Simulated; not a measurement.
## PbS (rocksalt, Fm-3m, No. 225; relaxed from start mp-1078500): cohesive energy by level of theory

No measured value is used here.

| level (code) | value (eV/atom) | cell (Å³/atom) |
|---|---|---|
| LDA | 4.37 | 24.98 |
| PBE | 3.55 | 27.12 |
| PBEsol | ? | 25.71 |
| PBE-D3(BJ) | 3.89 | 26.12 |
| r²SCAN | 3.55 | 26.66 |
| r²SCAN+rVV10 | ? | 26.23 |

Task: Fill in the missing entries.

Result: 
- PBEsol, value (eV/atom): 3.91
- r²SCAN+rVV10, value (eV/atom): 3.76

Density-functional levels without +SOC have no spin–orbit coupling, which shifts binding energies of heavy elements. At all six levels the start relaxes to the rocksalt structure, to within small residues of the relaxation. Each level is taken at its own relaxed cell. In the PBE-D3(BJ) run an interatomic distance lies near a switch of the dispersion term, which can move that cell. Cutoffs differ between the levels. The program's density-functional and Hartree–Fock values are scalar-relativistic unless marked +SOC, with PAW data made under PBE.

The start is a Materials Project structure; the rocksalt phase it relaxes to is that of the mineral galena.
